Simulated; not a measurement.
# A computed series for CdSe: element substitutions

Consider CdSe in the wurtzite structure (space group P6_3mc, No. 186; a = 4.3829 Å, c = 7.1547 Å).

Each row replaces one element on all its sites; cell and atoms are relaxed.

Calculations: DFT with PBE, PAW potentials and a 420 eV plane-wave cutoff, without spin-orbit coupling, earlier PAW set.

```json
[
 {"case": "base", "volume per atom": "29.76 Å³", "band gap": "0.54 eV"},
 {"case": "Se → W", "volume per atom": "24.92 Å³", "band gap": "zero"},
 {"case": "Se → Rh", "volume per atom": "24.32 Å³", "band gap": "zero"},
 {"case": "Cd → Si", "volume per atom": "26.67 Å³", "band gap": "0.21 eV"}
]
```

With W present, leaving out spin-orbit coupling can change the band edges. Whether these cells are dynamically stable was not tested. As relaxed here, CdW, CdRh and SiSe are hypothetical phases, not in the database extracts checked. The final runs are not spin-polarised. CdW (to P6_3/mmc), CdRh (to P6_3/mmc) and SiSe changed shape or symmetry markedly on relaxing and may have left the parent's structure type. CdRh has a high density of states at the Fermi level and may be magnetic at this level. The zero or small gap of SiSe can change with the level of theory.
